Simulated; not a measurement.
## an ideal free-standing model of monolayer ZnO: the defect O_Zn

Computed with PBE, PAW (plane waves to 420 eV). Set-up: 32-site cell; 2×2×1 Γ-centred k-points; start: the Zn site, with small random moves. Only this start was relaxed, without spin polarisation; magnetic or strongly off-centre states weren't tried and may lie lower, so the formation energies are those of this state, not necessarily of the ground state.

Neighbours after relaxation, in Å: of the O atom: O 1.81, O 1.82, O 1.82.

Formation energies E_f are those of the neutral cell. Chemical conditions: O-rich (Δμ(O) = 0.00 eV, Δμ(Zn) = -2.40 eV; only phases computed here count, gases as isolated molecules at 0 K); Zn-rich (Δμ(O) = -2.40 eV, Δμ(Zn) = 0.00 eV; only phases computed here count, gases as isolated molecules at 0 K). Reference phases: O: O2 molecule in a box, Zn: hcp Zn.

| charge | moment (μB) | largest move off a lattice site (Å) | E_f, O-rich (eV) | E_f, Zn-rich (eV) |
|---|---|---|---|---|
| 0 | not spin-polarised | 0.08 | 3.68 | 8.49 |

All states together cost roughly 13 core-minutes.
